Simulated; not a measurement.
ZnCu2SnSe4: response to strain

Base system: ZnCu₂SnSe₄ (space group I-4, No. 82; a = 5.7636 Å, c = 11.5260 Å). Axes: x, y, z lie along a, b, c of the conventional cell.

Strains are applied to the cell and any free atomic positions relax; under biaxial strain the out-of-plane vector relaxes too.

Level of theory: PBE, PAW, 420 eV (no spin-orbit coupling).

Notes on the quantities. energy relative to the base: free energy F; pressure: mean of the normal stresses, compression positive.

```csv
variant,shortest interatomic distance,energy relative to the base,space group,pressure
base,4.597 bohr,0 meV/atom,I-4 (No. 82),0.0 GPa
"biaxial strain −1.08 %, plane normal [001], relaxed out of plane",4.584 bohr,+1.2 meV/atom,I-4 (No. 82),0.5 GPa
"biaxial strain +0.45 %, plane normal [001], relaxed out of plane",4.603 bohr,+0.2 meV/atom,I-4 (No. 82),-0.2 GPa
isotropic strain +1.37 %,4.664 bohr,+6.7 meV/atom,I-4 (No. 82),-2.1 GPa
tensor shear ε_xy = +2.94 %,4.580 bohr,+8.7 meV/atom,C2 (No. 5),0.0 GPa
```

The mesh was chosen for an insulator and is coarse for the gapless case. Stability against distortions was not tested. All final runs are without spin polarisation.
